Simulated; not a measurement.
Consider the energy of the reaction between neutral defects in MgB2 (P6/mmm). Reaction: cell B + C (graphite) → cell A + Be (hcp). The sign is products less reactants.

Cell A: a supercell of 54 sites of MgB2 (P6/mmm) with C on a B site (3 B at 1.69 Å); an odd number of electrons; spin state with PBE: no moments, k-point mesh 3×3×3.
```xyz
54
Lattice="9.1495 0.0000 0.0000 -4.5748 7.9237 0.0000 0.0000 0.0000 6.9224" Properties=species:S:1:pos:R:3 pbc="T T T"
Mg    -0.0072    -0.0042    -0.0347
C      1.5249     0.8804     1.7306
B      0.0655     1.7230     1.7306
Mg    -0.0072    -0.0042     3.4959
B      1.5249     0.8804     5.1918
B      0.0016     1.7599     5.1918
Mg     7.6288     2.6388    -0.0050
B      0.0211     3.5023     1.7306
B     -1.5260     4.4015     1.7306
Mg     7.6288     2.6388     3.4662
B      0.0007     3.5253     5.1918
B     -1.5263     4.4013     5.1918
Mg     6.0997     5.2874    -0.0050
B     -1.5311     6.1909     1.7306
B     -3.0498     7.1189     1.7306
Mg     6.0997     5.2874     3.4662
B     -1.5214     6.1617     5.1918
B     -3.0498     7.0452     5.1918
Mg     3.0571    -0.0042    -0.0347
B      4.5475     0.8718     1.7306
B      2.9844     1.7230     1.7306
Mg     3.0571    -0.0042     3.4959
B      4.5776     0.8779     5.1918
B      3.0482     1.7599     5.1918
Mg     1.5249     2.6496    -0.0347
B      3.0287     3.5023     1.7306
B      1.5249     4.3965     1.7306
Mg     1.5249     2.6496     3.4959
B      3.0491     3.5253     5.1918
B      1.5249     4.4028     5.1918
Mg    -0.0001     5.2824    -0.0027
B      1.5249     6.1629     1.7306
B     -0.0048     7.0461     1.7306
Mg    -0.0001     5.2824     3.4639
B      1.5249     6.1629     5.1918
B      0.0007     7.0429     5.1918
Mg     6.0997     0.0002    -0.0027
B      7.6519     0.8718     1.7306
B      6.0997     1.7620     1.7306
Mg     6.0997     0.0002     3.4639
B      7.6218     0.8779     5.1918
B      6.0997     1.7625     5.1918
Mg     4.5706     2.6388    -0.0050
B      6.0997     3.5217     1.7306
B      4.5758     4.4015     1.7306
Mg     4.5706     2.6388     3.4662
B      6.0997     3.5217     5.1918
B      4.5762     4.4013     5.1918
Mg     3.0500     5.2824    -0.0027
B      4.5809     6.1909     1.7306
B      3.0547     7.0461     1.7306
Mg     3.0500     5.2824     3.4639
B      4.5712     6.1617     5.1918
B      3.0492     7.0429     5.1918
```

Cell B: a supercell of 54 sites of MgB2 (P6/mmm) with Be on a B site (3 B at 1.90 Å); an odd number of electrons; spin state with PBE: no moments, k-point mesh 3×3×3.
```yaml
crystal:
  lattice:
    - [9.14954, 0.00000, 0.00000]
    - [-4.57477, 7.92374, 0.00000]
    - [0.00000, 0.00000, 6.92245]
  atoms:
    - { symbol: Mg, position: [0.99754, 0.99877, 0.99746] }
    - { symbol: Be, position: [0.22222, 0.11111, 0.25000] }
    - { symbol: B, position: [0.10263, 0.23071, 0.25000] }
    - { symbol: Mg, position: [0.99754, 0.99877, 0.50254] }
    - { symbol: B, position: [0.22222, 0.11111, 0.75000] }
    - { symbol: B, position: [0.11085, 0.22248, 0.75000] }
    - { symbol: Mg, position: [0.99946, 0.33388, 0.99659] }
    - { symbol: B, position: [0.22424, 0.44574, 0.25000] }
    - { symbol: B, position: [0.10829, 0.55415, 0.25000] }
    - { symbol: Mg, position: [0.99946, 0.33388, 0.50341] }
    - { symbol: B, position: [0.22221, 0.44439, 0.75000] }
    - { symbol: B, position: [0.11124, 0.55562, 0.75000] }
    - { symbol: Mg, position: [0.99946, 0.66558, 0.99659] }
    - { symbol: B, position: [0.22424, 0.77851, 0.25000] }
    - { symbol: B, position: [0.10263, 0.87192, 0.25000] }
    - { symbol: Mg, position: [0.99946, 0.66558, 0.50341] }
    - { symbol: B, position: [0.22221, 0.77781, 0.75000] }
    - { symbol: B, position: [0.11085, 0.88837, 0.75000] }
    - { symbol: Mg, position: [0.33456, 0.99877, 0.99746] }
    - { symbol: B, position: [0.55483, 0.10909, 0.25000] }
    - { symbol: B, position: [0.46141, 0.23071, 0.25000] }
    - { symbol: Mg, position: [0.33456, 0.99877, 0.50254] }
    - { symbol: B, position: [0.55552, 0.11113, 0.75000] }
    - { symbol: B, position: [0.44496, 0.22248, 0.75000] }
    - { symbol: Mg, position: [0.33456, 0.33579, 0.99746] }
    - { symbol: B, position: [0.55483, 0.44574, 0.25000] }
    - { symbol: B, position: [0.44520, 0.55706, 0.25000] }
    - { symbol: Mg, position: [0.33456, 0.33579, 0.50254] }
    - { symbol: B, position: [0.55552, 0.44439, 0.75000] }
    - { symbol: B, position: [0.44456, 0.55578, 0.75000] }
    - { symbol: Mg, position: [0.33392, 0.66696, 0.99900] }
    - { symbol: B, position: [0.55556, 0.77778, 0.25000] }
    - { symbol: B, position: [0.44520, 0.88814, 0.25000] }
    - { symbol: Mg, position: [0.33392, 0.66696, 0.50100] }
    - { symbol: B, position: [0.55556, 0.77778, 0.75000] }
    - { symbol: B, position: [0.44456, 0.88878, 0.75000] }
    - { symbol: Mg, position: [0.66637, 0.99942, 0.99900] }
    - { symbol: B, position: [0.88760, 0.10909, 0.25000] }
    - { symbol: B, position: [0.77919, 0.22504, 0.25000] }
    - { symbol: Mg, position: [0.66637, 0.99942, 0.50100] }
    - { symbol: B, position: [0.88894, 0.11113, 0.75000] }
    - { symbol: B, position: [0.77772, 0.22210, 0.75000] }
    - { symbol: Mg, position: [0.66775, 0.33388, 0.99659] }
    - { symbol: B, position: [0.88889, 0.44444, 0.25000] }
    - { symbol: B, position: [0.77919, 0.55415, 0.25000] }
    - { symbol: Mg, position: [0.66775, 0.33388, 0.50341] }
    - { symbol: B, position: [0.88889, 0.44444, 0.75000] }
    - { symbol: B, position: [0.77772, 0.55562, 0.75000] }
    - { symbol: Mg, position: [0.66637, 0.66696, 0.99900] }
    - { symbol: B, position: [0.88760, 0.77851, 0.25000] }
    - { symbol: B, position: [0.77628, 0.88814, 0.25000] }
    - { symbol: Mg, position: [0.66637, 0.66696, 0.50100] }
    - { symbol: B, position: [0.88894, 0.77781, 0.75000] }
    - { symbol: B, position: [0.77755, 0.88878, 0.75000] }
```

Reference: Be (hcp, P6₃/mmc), 2 atoms in the cell, k-point mesh 30×30×16 on the run's own vectors. Conventional cell: a = 2.2158 Å, b = 2.2158 Å, c = 3.4965 Å, α = 90.00°, β = 90.00°, γ = 120.00°.

Reference: C (graphite, P6₃/mmc), 4 atoms in the cell, k-point mesh 18×18×6 on the run's own vectors. Conventional cell: a = b = 2.465 Å, c = 6.742 Å, α = β = 90.00°, γ = 120.00°.

Computed with an electronic-structure code (plane waves, PAW), the program's default PAW set, cutoff 420 eV, 500 eV for r2SCAN. The structures are at rest with PBE+D3(BJ), within the held lattices; other levels are single points on them. Neutral cells; Fermi-Dirac smearing of at most 0.10 eV in the solids, energies taken to zero width. The lattices are those relaxed with PBE+D3(BJ), so at other levels the solids can be strained, which adds to the spread. Larger cells are relaxed from a start prepared with the learned potential CHGNet, on a coarser mesh till forces fall under 0.03 eV/Å, which some starts already meet. A dispersion term (D3(BJ), or D4 for r2SCAN) was computed beside these levels and is taken off wherever the name lacks it. Nuclei at rest; no vibrational terms. Cells are local rest points, mostly with their start's symmetry. Values are for these cell sizes. Cell A has symmetry P-6m2 within 0.02 Å and got no random move, so less symmetric positions, which may lie lower, weren't tried. Cell B has symmetry P-6m2 within 0.02 Å and got no random move, so less symmetric positions, which may lie lower, weren't tried.

Task: Predict the value from r2SCAN.

Result: -1.91 eV, for cell B + C (graphite) → cell A + Be (hcp).

Task: List the value at the remaining levels and say how far they part.

Result: 
```tsv
Level	value (eV)	less r2SCAN
PBE	-1.76	0.15
r2SCAN+D4	-1.90	0.01
```

The levels shown span 0.15 eV, from r2SCAN (-1.91) to PBE (-1.76).

The program is a code for electronic structure.
